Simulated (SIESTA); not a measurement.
Short convergence ladders for Os (P-3m1, 2 atoms in the cell)

```yaml
crystal:
  lattice:
    - [1.35817, -2.35243, 0.00000]
    - [1.35817, 2.35243, 0.00000]
    - [0.00000, 0.00000, 4.29840]
  atoms:
    - { symbol: Os, position: [0.33333, 0.66667, 0.26163] }
    - { symbol: Os, position: [0.66667, 0.33333, 0.75000] }
```

Base method: SIESTA 5.4.2 with GGA PBE, numerical atomic orbitals DZP, PseudoDojo PBE standard norm-conserving potentials (rewritten from UPF to PSML).

Base settings: XC.functional = GGA; XC.authors = PBE; potentials = PseudoDojo PBE standard; PAO.BasisSize = DZP; PAO.EnergyShift = 0.01 Ry; MeshCutoff = 350 Ry; kgrid.MonkhorstPack = 6 6 4; OccupationFunction = FD; ElectronicTemperature = 1160.45 K; MaxSCFIterations = 150.

Core times come from one kind of shared machine, to one figure; runs under 30 s give none.

**The k-point mesh at a smearing width of 0.02 eV**

In this ladder: ElectronicTemperature = 232.09 K.

Only quantities that move along the ladder and can be compared are tabulated.

| kgrid.MonkhorstPack | free energy less the last step's (meV/atom) | pressure (GPa) | largest difference of a force vector from the last step's (eV/Å) | core time / last (rough) |
|---|---|---|---|---|
| 5 5 3 | 60.70 | 15.09 | 0.016 | – |
| 6 6 3 | 70.18 | 14.79 | 0.016 | – |
| 7 7 4 | 38.39 | 14.67 | 0.245 | – |
| 9 9 5 | -11.97 | 13.56 | 0.091 | – |
| 10 10 6 | 10.73 | 14.05 | 0.082 | – |
| 15 15 9 | -1.40 | 13.87 | 0.060 | 0.2 |
| 22 22 12 | -0.77 | 13.88 | 0.025 | 0.8 |
| 27 27 15 | 0.00 | 13.87 | 0.000 | 1 |

Coarsest kgrid.MonkhorstPack that holds the forces within 0.02 eV/Å: not settled: the last two steps still differ by 0.025 eV/Å, over half the tolerance, so the ladder does not show it.

Coarsest kgrid.MonkhorstPack that holds the pressure within 0.05 GPa of the last step, with all finer ones: 15 15 9, at about 0.2 of the last step's time; the step before is off by 0.17 GPa.

Coarsest kgrid.MonkhorstPack that holds the free energy within 5 meV/atom of the last step, with all finer ones: 15 15 9, at about 0.2 of the last step's time; the step before is off by 11 meV/atom.

**The width of Fermi-Dirac smearing**

In this ladder: kgrid.MonkhorstPack = 10 10 7.

Narrow widths need finer meshes than wide ones, so the last steps can hold mesh noise.

Only quantities that move along the ladder and can be compared are tabulated; pressure and forces are left out, as mesh noise rules them at narrow widths.

| ElectronicTemperature | free energy less the last step's (meV/atom) |
|---|---|
| 11604.5 K | -1250.41 |
| 5802.26 K | -275.27 |
| 3481.36 K | -93.07 |
| 2320.9 K | -39.73 |
| 1160.45 K | -7.84 |
| 580.23 K | 0.00 |

Widest ElectronicTemperature that holds the free energy within 5 meV/atom: not settled: the last two steps still differ by 7.8 meV/atom, over half the tolerance, so the ladder does not show it.

**The SCF threshold**

In this ladder: SCF.DM.Tolerance = default; SCF.DM.Converge = false; SCF.H.Converge = false; SCF.FreeE.Converge = true.

The mesh stays at the base's, so the ladder's end is converged at best in this setting alone.

Only quantities that move along the ladder and can be compared are tabulated.

```csv
SCF.FreeE.Tolerance,pressure (GPa)
1.0E-01 eV,15.08
1.0E-02 eV,15.08
1.0E-03 eV,15.08
1.0E-04 eV,15.05
1.0E-05 eV,15.03
1.0E-07 eV,14.98
1.0E-10 eV,14.98
```

Coarsest SCF.FreeE.Tolerance that holds the pressure within 0.05 GPa of the last step, with all finer ones: 1.0E-05 eV; the step before is off by 0.07 GPa.

On the base run: the starting cell has typed, rounded lattice constants, without a prior relaxation at this level. Its lattice was rescaled by up to half a per cent. One atom was moved a little off its site on purpose. Spin polarisation is off. Values carry the incompleteness of an atom-centred basis. In the base run, with a pressure of about 15 GPa the cell is away from its equilibrium volume at this level. In the base run, forces exceed 1 eV/Å. Without a gap this mesh is coarse (it stands for a supercell whose shortest vector is 16 Å).

Left out of this page: 2 runs of the series outside the window shown, repeating another row's setting, or not comparable; 1 run of the series failed or unconverged.
